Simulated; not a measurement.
Functionals compared on the (111) surface of tetragonal SrTiO3 in its 1x1 cell (cut with top plane 3 O + 2 Ti, bottom plane 2 O + 2 Sr), relaxed from an ideal cut (the real face may reconstruct), with unlike faces, outermost plane spacing 0.15 Å in the ideal cut (in the relaxation 1 O–Sr bonds broke), in the program (plane waves, PAW). The structure was relaxed with PBE; the other rows are single points on it. Cutoff 420 eV (500 eV for r2SCAN).

Set-up: 70 atoms, O42Sr14Ti14, 11.6 Å thick at the start; mesh 4x3x1; 0.025 eV smearing; dipole correction on; all atoms relaxed; no symmetry held; no spin, no spin-orbit, no U. These notes are the PBE run's.

```tsv
functional	gap of the slab on its k-mesh (eV)	highest filled level below the top vacuum level (eV)	rough cost of the single point
PBE	2.11	5.68	–
LDA	…	…	around 8 core-minutes (rough)
PBEsol	2.07	5.73	about 8 core-minutes (a rough figure)
RPBE	2.14	5.54	around 8 core-minutes (rough)
r2SCAN	2.46	5.94	roughly 21 core-minutes
```

### Question
Some entries are withheld; supply them.

### Answer

- LDA, gap of the slab on its k-mesh (eV): 2.02
- LDA, highest filled level below the top vacuum level (eV): 6.04

The program is a first-principles code.
